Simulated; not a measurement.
Input and output of a dielectric-response calculation for Hg (P2_1/c, 6 atoms in the cell).

Level of theory: LDA (PW92), default PAW files made with PBE (plane waves).

```yaml
crystal:
  lattice:
    - [6.04368, 0.00000, 0.00000]
    - [0.00000, 6.45101, 0.00000]
    - [-2.47759, 0.00000, 5.70035]
  atoms:
    - { symbol: Hg, position: [0.00000, 0.00000, 0.00000] }
    - { symbol: Hg, position: [0.00000, 0.50000, 0.50000] }
    - { symbol: Hg, position: [0.58311, 0.35727, 0.73986] }
    - { symbol: Hg, position: [0.41689, 0.64273, 0.26014] }
    - { symbol: Hg, position: [0.41689, 0.85727, 0.76014] }
    - { symbol: Hg, position: [0.58311, 0.14273, 0.23986] }
```

Reference input (self-consistent single point, DFT, LDA (PW92), plane waves, default PAW files made with PBE): basis.ecutwfc = 420 eV; kpoints.mp_grid.grid = 4 3 4; hamiltonian.xc = lda; hamiltonian.pseudopotentials = {kind: paw} (the program's default PAW files); scf.occupations.method = fixed. This run's input differs from it in these lines:

Input:
```diff
@@ -16,3 +16,3 @@
   mp_grid:
-    grid: [4, 3, 4]
+    grid: [5, 4, 5]
 hamiltonian:
@@ -24,6 +24,3 @@
     method: fixed
-output:
-  forces: true
-  eigenvalues: true
-  stress: true
+dielectric: {}
```

This is a hypothetical crystal of mercury, much less dense than the real solid. Real mercury is a metal, so the gap and the dielectric response below belong to this expanded cell only.

Output, abridged:

```
SCF iter   1: F=—  HF=-81132.718602 eV  |F-HF|=—  |Δ(HF+E_count)|=         —  Δρ=4.07e-3  dr2=1.94e-2  ethr=1.77e-3  ⟨swp⟩=5.0  Hψ=10644  notcnv=0  defer=507
all-band conjugate gradients solve this SCF's bands
preconditioner: auto → Resta (q_TF=auto, 2.462 Å⁻¹)
SCF iter   2: F=—  HF=-81132.715988 eV  |F-HF|=—  |Δ(HF+E_count)|=   2.61e-3  Δρ=1.99e-3  dr2=3.41e-3  ethr=1.62e-5  ⟨swp⟩=2.0  Hψ=6171  notcnv=0  defer=510
   [... lines left out ...]
SCF iter   7: F=—  HF=-81132.715278 eV  |F-HF|=—  |Δ(HF+E_count)|=   4.31e-8  Δρ=2.57e-6  dr2=2.33e-8  ethr=1.32e-10  ⟨swp⟩=2.0  Hψ=4459  notcnv=0  defer=322
SCF iter   8: F=—  HF=-81132.715278 eV  |F-HF|=—  |Δ(HF+E_count)|=   3.01e-9  Δρ=1.12e-6  dr2=2.89e-9  ethr=1.94e-11  ⟨swp⟩=2.0  Hψ=5240  notcnv=0  defer=322
SCF iter   9: F=—  HF=-81132.715278 eV  |F-HF|=—  |Δ(HF+E_count)|=  2.04e-10  Δρ=2.81e-7  dr2=2.75e-10  ethr=2.41e-12  ⟨swp⟩=2.0  Hψ=5479  notcnv=0  defer=322
SCF iter  10: F=-81132.715278 eV  HF=-81132.715278 eV  |F-HF|=0.00e0  |Δ(HF+E_count)|=  5.82e-11  Δρ=9.53e-8  dr2=3.82e-11  ethr=1.00e-12  ⟨swp⟩=9.4  Hψ=13474  notcnv=0
SCF 1 converged in 10 iterations: F = -81132.715278 eV  dr2 = 3.82e-11
DFPT response loops at Γ: preconditioner auto → none (the input reference at scf.mixing.eps_inf says where Resta's filter doesn't serve); β = 0.50 …
WARN: field response: the 5×4×5 k-mesh looks too coarse for the field response at k = (0.2000, 0.0000, -0.4000), direct gap 1.886 eV …
Free energy (F): -81132.715278 eV
   [... lines left out ...]
Fermi energy:    6.526146 eV
   [... lines left out ...]
         0.13448    0.08863    0.16637
        -0.04804    0.18987    0.01120
    site 5:
        -0.06855    0.07523   -0.00571
         0.13448    0.08863    0.16637
        -0.04804    0.18987    0.01120
  Z* charge neutrality: 2.417e-5 e pre-enforcement
  k-mesh period / interband length: 25.8 Å / 3.28 Å = 7.87 at k = (0.2000, 0.0000, -0.4000), direct gap 1.886 eV — UNDER 14: by this measure the k-mesh is too coarse for the response
```

The run converged in 10 iterations. 

Summary of the result:
* **Free energy E − TS (on the zero of these files)**: -81132.7153 eV
* **Top of the valence band (on the code's own zero)**: 6.53 eV
* **Gap on the k-point mesh**: 1.10 eV
* **ε∞ at this k-point mesh, which the run's own check finds too coarse for the response (xx, yy, zz)**: 11.4, 11.2, 9.50
* **Born charges at this mesh (mean of the diagonal, e)**: Hg -0.02, Hg -0.02, Hg 0.01, Hg 0.01, Hg 0.01, Hg 0.01

The starting cell comes from a database of computed structures (which also holds hypothetical and non-ambient phases and stackings), without a prior relaxation at this level. Its lattice was rescaled by up to half a per cent. Spin-orbit coupling is off.

Cost on one core of a shared machine: roughly 10 min.
